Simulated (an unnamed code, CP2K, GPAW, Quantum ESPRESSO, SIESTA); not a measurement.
## One structure in several programs: TiSi₂ (Fddd, 6 atoms in the cell)

Self-consistent single point.

```
CELL_PARAMETERS angstrom
      0.00000     4.14593     4.29231
      2.40600     0.00000     4.29231
      2.40600     4.14593     0.00000
ATOMIC_POSITIONS crystal
  Ti 0.50000 0.50000 0.50000
  Ti 0.75000 0.75000 0.75000
  Si 0.83743 0.16257 0.83743
  Si 0.16257 0.83743 0.16257
  Si 0.41257 0.08743 0.41257
  Si 0.08743 0.41257 0.08743
```

Shared settings, as the unnamed code writes them: kpoints.mp_grid.grid = 7 7 7; scf.occupations.method = gaussian; scf.occupations.width = 0.02 Ry. Potentials and cutoffs stand in the table.

```csv
code,model,pressure (GPa),largest force (eV/Å),cutoff
CP2K,"LDA (Pade form), GPW, DZVP-MOLOPT-SR-GTH basis, GTH-PADE potentials (GTH_POTENTIALS)",-7.40,0.044,grid 600 Ry
GPAW,"LDA (Perdew-Wang 92), GPAW PAW datasets LDA (gpaw-data 1.0.1)",-7.17,0.046,800 eV
Quantum ESPRESSO,"LDA (PZ), GBRV 1.5 ultrasoft (LDA) pseudopotentials",-7.72,0.046,50 Ry
SIESTA,"LDA PW92, numerical atomic orbitals DZP, PseudoDojo LDA standard norm-conserving potentials (rewritten from UPF to PSML)",-7.74,0.071,grid 300 Ry
unnamed code,"LDA (PW92), default PAW files made with PBE",-7.82,0.048,default
```

On the unnamed code's run: spin polarisation is off.

The spread over the programs that give each value: pressure within 0.65 GPa; largest force within 0.027 eV/Å.

CP2K and SIESTA use small atom-centred bases, whose incompleteness enters pressures, forces and empty levels differently from a plane-wave cutoff. The unnamed code's pressure is given at a fixed set of plane waves, as the other plane-wave codes print theirs; with its correction for the finite basis it is -7.77 GPa. The same LDA comes in different parametrisations, which differ slightly.

The starting cell comes from a database of computed structures (which also holds hypothetical and non-ambient phases and stackings), without a prior relaxation at this level. Its lattice was rescaled by a random factor within 2.5 % of one.

Left out of this page: Elk (not drawn, or without a comparable value).

Keys are those of the unnamed code.
